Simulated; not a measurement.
Y_Li in ferroelectric LiNbO3

The numbers are results of PBE, PAW (plane waves to 420 eV), not measurements. The supercell holds 120 host sites (2×2×1 repeats of the unit cell), with a 2×2×2 Γ-centred k-point sampling for the final energies. Site at the start: the Li site. Charged cells carry a point-charge image correction with potential alignment at far atoms. Dielectric constants: PBE linear response of the host. Host gap at this level: 3.53 eV. These values are not converged in cell size to better than tenths of an eV. PBE underestimates the host's gap, which shifts levels and can delocalise carriers. Spin–orbit coupling is left out. Each state is the lowest found from its start.

```
charge         moment (μB)  point group  largest move off a lattice site (Å)  image correction with alignment (eV)
------  ------------------  -----------  -----------------------------------  ------------------------------------
+2      not spin-polarised           C3                                 0.27                                  0.61
+1†               quenched            –                                 0.22                                  0.28
0†      not spin-polarised            –                                 0.19                                  0.00
−1†               quenched            –                                 0.22                                 -0.25
```

† Not settled in this cell, so no level is given, and the image corrections at +1 and −1, which assume a point charge at the defect, can't be relied on: charge +1: a level filled in part, carriers not clearly localised; charge 0: a level filled in part, carriers not clearly localised; charge −1: a level filled in part, carriers not clearly localised.

Point groups are those of the whole cell at tolerances of 0.03 and 0.1 Å ("near" where only the looser one holds); none is given for unsettled states.

Starting moments that weren't kept: charge +1 began with 1 μB and ended with 0.0; charge −1 began with 1 μB and ended with 0.0.

Flagged in the runs: a host whose relaxation on this sampling wasn't shown to rest, a strain field that reaches the edge of the cell.

All states together cost very roughly 7 core-hours.
